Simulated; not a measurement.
# By hand: energy of the reaction between neutral defects in BP (zinc blende, F-43m)

We look at the energy of the reaction between neutral defects in BP (zinc blende, F-43m). Reaction: cell B + 1/2 H2 (gas) → cell A. A negative value means that the right-hand side lies lower.

A: a supercell of 64 sites of BP (zinc blende, F-43m) with S on a P site (4 B at 1.99–2.03 Å); H off the lattice sites (1 S at 1.89 Å and 3 P at 1.94 Å); the closest two of these centres are 1.9 Å apart; spin state with PBE: run without spin.

B: a supercell of 64 sites of BP (zinc blende, F-43m) with S on a P site (4 B at 1.99 Å); an odd number of electrons; spin state with PBE: no moments.

Method: PAW, neutral cells at 0 K with nuclei at rest, on structures from PBE. The program runs with its default PAW set. Other levels take these structures. The lattices are those relaxed with PBE, so at other levels the solids can be strained. Larger cells are relaxed from a start prepared with the learned potential CHGNet, on a coarser mesh till forces fall under 0.03 eV/Å, which some starts already meet. A dispersion term (D3(BJ), or D4 for r2SCAN) was computed beside these levels and is taken off wherever the name lacks it. The PAW files were made for PBE and serve at the other functionals too. Space groups of crystals are read within 0.01 Å. Cell A has symmetry R3m within 0.02 Å and got no random move, so less symmetric positions, which may lie lower, weren't tried.

Total energies of the cells in eV, at zero smearing width. They compare only within one column; the weights balance every element.

```csv
cell,atoms,weight,r2SCAN
A: BP:H_i + S_P,65,+1,-29492.94781
B: BP:S_P,64,−1,-29478.81227
H2 (gas),2,−1/2,-31.88989
```

r2SCAN: (-29492.94781) − (-29478.81227) − 1/2 × (-31.88989) = 1.809 eV.

What follows from the r2SCAN value: Per mole of the reaction as written, 1.809 eV × 96.485 = 174.5 kJ.
